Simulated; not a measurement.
A periodic model of amorphous Si28C16N24 on rock-salt TiN (001): The frame is taken from a snapshot of dynamics held at 1440 K (mean kinetic temperature of the stretch 1484 K), run with the CHGNet potential and a short-range wall. N atoms were pushed apart under 1.9 Å during the dynamics, to hinder bonds among them. The film was packed at a set density and make-up, and crystal atoms are held in the hot stages. The stretch lasted under a few ps.

```xyz
140
Lattice="9.0090 0.0000 0.0000 0.0000 9.0090 0.0000 0.0000 0.0000 20.6263" Properties=species:S:1:pos:R:3 pbc="T T T"
N      1.7673     1.6075    20.4029
N      1.6304     4.4610     0.0949
N      1.8476     7.6166     0.1136
N      4.4086     1.7189     0.2224
N      4.7019     4.6339     0.6172
N      4.9072     7.6432     0.0153
N      7.5159     1.7600     0.1533
N      7.8980     4.7548    20.5195
N      7.6596     7.7187     0.1742
N      8.7577     0.4335     2.2230
N      0.1480     3.2283     2.2881
N      8.9513     6.2786     2.2349
N      2.9558     0.0664     2.1915
N      3.0260     3.0331     2.1542
N      3.1483     6.1637     2.3830
N      5.9877     0.3542     2.5037
N      5.9501     3.0596     2.3616
N      6.2402     6.1918     2.4113
N      1.5426     1.5633     4.6838
N      1.6236     4.5134     4.5432
N      1.7312     7.7319     4.6087
N      4.6825     1.5709     4.8100
N      4.7936     4.4533     4.6456
N      4.6403     7.4913     4.6392
N      7.5114     1.5741     4.8958
N      7.7035     4.6197     4.7761
N      7.6965     7.8419     4.6525
N      0.0370     8.9812     7.1686
N      0.1358     3.0795     7.0867
N      8.9874     6.0511     6.6544
N      3.1547     8.9805     7.1793
N      3.0443     3.1472     6.7697
N      3.1517     6.0801     6.6490
N      6.1728     8.7670     6.7983
N      6.3120     2.9590     6.8801
N      6.0814     5.9048     6.7000
Ti     0.2300     8.9622     0.2196
Ti     0.1379     3.2066    20.6118
Ti     0.3568     6.1143     0.1075
Ti     3.3455     0.1843    20.3005
Ti     3.0913     3.2342    20.2310
Ti     3.5153     6.2397     0.4081
Ti     6.0139     0.1677     0.4042
Ti     5.6250     3.0783     0.2534
Ti     6.6072     6.0598     0.2284
Ti     1.6972     1.5243     2.0674
Ti     1.4609     4.6874     2.2033
Ti     1.6663     7.3898     2.0731
Ti     4.2900     1.4770     2.4634
Ti     4.5710     4.3401     2.6249
Ti     4.6118     7.5721     2.2692
Ti     7.4484     1.8358     2.2043
Ti     7.6650     4.6817     2.5643
Ti     7.4909     7.6768     2.3834
Ti     0.0468     0.0877     4.5699
Ti     0.0607     3.1413     4.8413
Ti     0.0562     6.1882     4.6767
Ti     2.9998     0.2468     4.6784
Ti     2.9880     3.1598     4.4044
Ti     3.1500     5.9017     4.5586
Ti     6.0666     0.1209     4.7704
Ti     6.0965     2.8953     4.6965
Ti     6.2770     6.0121     4.5760
Ti     1.4074     1.4260     7.1097
Ti     1.4329     4.4372     6.5007
Ti     1.5036     7.4761     6.7847
Ti     4.7100     1.2189     7.1510
Ti     4.8395     4.3296     7.0424
Ti     4.7009     7.2884     6.6476
Ti     7.5150     1.4495     6.9369
Ti     7.5053     4.3533     7.1622
Ti     7.5223     7.2853     7.0112
Si     5.0875     3.3112    12.0957
Si     2.7922     3.2972     8.5330
Si     7.7329     8.0673    18.9698
Si     4.7088     2.1228     9.3997
Si     7.0262     2.7706     9.8070
Si     3.5141     5.5579    13.8620
Si     6.1106     7.0659    10.3127
Si     0.4665     8.5152     8.9716
Si     5.0929     0.7671    15.8471
Si     0.3896     2.3502    12.2005
Si     1.4975     1.7895    18.6800
Si     2.6331     3.3700    15.7327
Si     1.2239     5.2861    11.1329
Si     3.7496     5.4932    16.8399
Si     2.7046     0.6964    14.2535
Si     6.3381     6.0105    15.5797
Si     2.9823     5.9621     8.4948
Si     5.2278     8.7982    12.8547
Si     3.2935     0.9681    11.6333
Si     2.7076     8.4512    17.3483
Si     0.4453     4.0701    18.0671
Si     3.6349     8.6006     8.7807
Si     0.8236     1.5514     9.9169
Si     7.0655     0.2813    10.2368
Si     8.8891     7.9954    17.0923
Si     7.1692     2.0271    19.1335
Si     0.7151     4.6333    13.6222
Si     5.2666     3.5781    17.3604
C      0.2729     8.5824    14.4395
C      2.6887     7.2731    13.6548
C      0.7731     0.9885    14.3581
C      6.6429     0.3886    18.7987
C      1.0636     6.8080    17.5777
C      5.7318     5.0924    13.9700
C      2.3639     3.3588    18.4076
C      3.9402     4.8166    12.1029
C      8.1476     1.5153    10.9483
C      3.3873     8.4561    12.9593
C      0.6519     5.9344    18.7202
C      6.8475     7.6905    15.1665
C      5.3740     0.1517    18.1191
C      8.1057     8.2226    15.4285
C      1.2405     7.4312    13.9119
C      2.4728     6.7063    17.1893
N      1.2179     0.2830    17.4656
N      4.6375     1.5549    12.2929
N      1.9374     1.8177    11.3006
N      3.9184     0.6309    10.0076
N      5.8594     3.4095    19.0559
N      0.6315     6.2437    13.7848
N      0.5370     4.0172    12.0927
N      5.5881     3.1846    10.6149
N      8.7046     2.4972    18.7059
N      7.6625     7.7618     9.2323
N      3.1875     5.4347    11.4043
N      0.1158     1.9899    13.7675
N      5.4901     5.4727    17.1753
N      4.5435     7.0686     8.9861
N      6.1250     4.3807    13.0981
N      5.7899     8.6181    14.7630
N      1.7850     7.2787     8.9918
N      3.3290     0.2829    15.8694
N      3.4243     3.6785    17.4716
N      2.8890     4.9777    15.2863
N      5.9831     8.2566    11.4366
N      6.4079     1.3702     8.9281
N      4.1772     0.3321    18.5018
N      5.8590     2.5404    15.9614
```

Method: PBE, scalar-relativistic without spin-orbit coupling (plane waves to 420 eV, PAW). Sampling: a 2×2×1 Γ-centred mesh; Fermi-Dirac width 0.1 eV; no spin polarisation.

What static pressure (without the ions' kinetic part) does the frame have on this sampling and cutoff?

0.44 GPa

What forces act on the atoms?


```tsv
atom	Fx	Fy	Fz
N1	-1.45	-0.79	0.49
N2	0.88	1.84	2.18
N3	-0.29	0.18	-0.33
N4	0.38	-1.94	0.56
N5	-1.16	1.32	-2.26
N6	-1.51	-0.94	1.37
N7	-0.23	0.28	2.71
N8	-0.74	-0.84	1.50
N9	0.92	-0.59	0.09
N10	2.93	-2.46	1.00
N11	-1.40	-0.85	-0.22
N12	2.04	-1.43	1.15
N13	0.72	-1.04	1.15
N14	-0.21	0.72	1.87
N15	-0.03	-1.65	0.39
N16	0.55	-2.03	-0.67
N17	0.97	0.41	1.48
N18	-1.48	-1.22	-0.32
N19	-0.10	0.62	0.02
N20	-1.41	1.52	-0.88
N21	-1.59	-1.30	0.05
N22	-2.04	-0.43	-0.44
N23	-1.67	0.82	0.96
N24	-0.13	0.26	-0.20
N25	1.58	-0.59	-1.14
N26	-0.85	-0.86	-1.19
N27	-1.64	-3.65	-0.35
N28	0.57	-1.03	0.16
N29	-0.89	-0.78	-1.25
N30	1.52	-0.91	1.06
N31	-0.85	0.19	-1.61
N32	0.38	-0.68	-0.08
N33	-1.27	-1.36	1.10
N34	-1.03	0.98	-0.60
N35	-3.20	-0.24	-0.48
N36	0.92	-0.81	1.50
Ti37	0.62	0.91	0.45
Ti38	-0.45	0.61	2.59
Ti39	0.39	-0.62	-1.77
Ti40	-0.80	-1.16	1.55
Ti41	-0.73	0.15	2.84
Ti42	-1.14	-0.69	-1.59
Ti43	0.15	0.26	-0.55
Ti44	3.46	1.09	1.97
Ti45	-3.44	0.35	0.32
Ti46	-2.54	1.52	0.64
Ti47	1.23	-1.19	0.71
Ti48	-0.35	3.01	2.75
Ti49	2.75	0.57	-0.33
Ti50	-1.00	1.76	-1.88
Ti51	0.84	1.74	1.61
Ti52	1.36	-0.38	0.01
Ti53	0.58	0.16	-0.57
Ti54	1.63	1.65	0.37
Ti55	1.47	1.54	-0.33
Ti56	0.09	-1.50	-1.24
Ti57	1.12	0.25	-1.72
Ti58	0.43	-0.94	0.47
Ti59	1.38	-2.49	1.38
Ti60	0.30	1.83	-0.12
Ti61	0.07	-1.41	-1.03
Ti62	-0.42	2.03	-0.04
Ti63	-0.88	0.78	-0.20
Ti64	0.59	2.03	-0.62
Ti65	0.49	1.43	2.49
Ti66	0.33	0.37	-1.26
Ti67	2.04	2.18	-3.04
Ti68	-1.39	0.16	-2.33
Ti69	0.97	1.47	0.04
Ti70	1.10	-0.27	0.44
Ti71	2.63	1.26	-0.46
Ti72	0.33	2.37	0.12
Si73	-0.97	-0.13	3.49
Si74	0.36	1.14	0.91
Si75	0.68	-1.77	0.97
Si76	-0.76	0.27	0.94
Si77	3.53	2.32	-0.39
Si78	0.77	1.97	-0.84
Si79	-0.09	-5.14	-2.79
Si80	-0.80	-2.63	0.35
Si81	0.47	1.59	2.62
Si82	0.02	-1.76	-1.35
Si83	-2.73	-2.72	-2.59
Si84	-1.17	-2.20	-0.39
Si85	0.58	1.06	-1.53
Si86	-1.80	-0.03	0.34
Si87	0.39	0.32	2.71
Si88	0.38	-1.51	0.46
Si89	0.45	0.07	1.40
Si90	-0.98	1.61	2.60
Si91	-1.56	-3.70	-1.38
Si92	2.14	3.21	-2.37
Si93	1.09	0.94	-1.28
Si94	-1.17	-3.55	1.05
Si95	0.68	-0.43	-1.47
Si96	0.17	-1.41	-0.72
Si97	0.03	2.57	-0.78
Si98	-2.00	0.83	-1.24
Si99	-0.17	-1.13	3.68
Si100	2.03	-1.79	-0.18
C101	0.57	0.79	1.37
C102	-0.02	2.72	-1.97
C103	-0.04	-2.58	-2.63
C104	-4.29	0.42	-0.96
C105	2.68	-5.15	2.29
C106	-1.02	3.18	4.20
C107	-0.43	0.23	-1.40
C108	0.05	-2.66	3.57
C109	1.46	2.46	-0.15
C110	-0.64	-0.45	0.56
C111	-0.37	0.25	-2.78
C112	-1.60	1.31	-0.11
C113	1.15	1.27	-3.49
C114	2.82	-0.40	-1.22
C115	-1.22	-1.13	1.42
C116	-0.62	0.71	1.32
N117	-0.20	2.12	2.30
N118	3.64	2.84	3.64
N119	-3.98	0.96	0.60
N120	-0.47	1.54	1.58
N121	1.16	-2.01	-3.62
N122	-0.42	1.54	-0.87
N123	-0.52	0.82	-1.78
N124	0.39	-0.70	-5.47
N125	3.92	1.93	-1.70
N126	-0.46	1.65	1.57
N127	-3.91	1.72	-4.20
N128	0.28	-1.04	2.50
N129	-1.42	-0.90	-2.32
N130	-1.11	0.73	-0.86
N131	1.52	-3.61	-2.27
N132	0.55	-0.34	-3.67
N133	0.77	1.15	-1.16
N134	1.86	0.78	-0.34
N135	0.14	1.25	-1.48
N136	1.94	0.27	1.74
N137	1.85	2.80	0.04
N138	-0.77	-1.18	0.65
N139	-2.60	-1.94	0.36
N140	-2.63	-0.87	2.07
```
(forces in eV/Å)
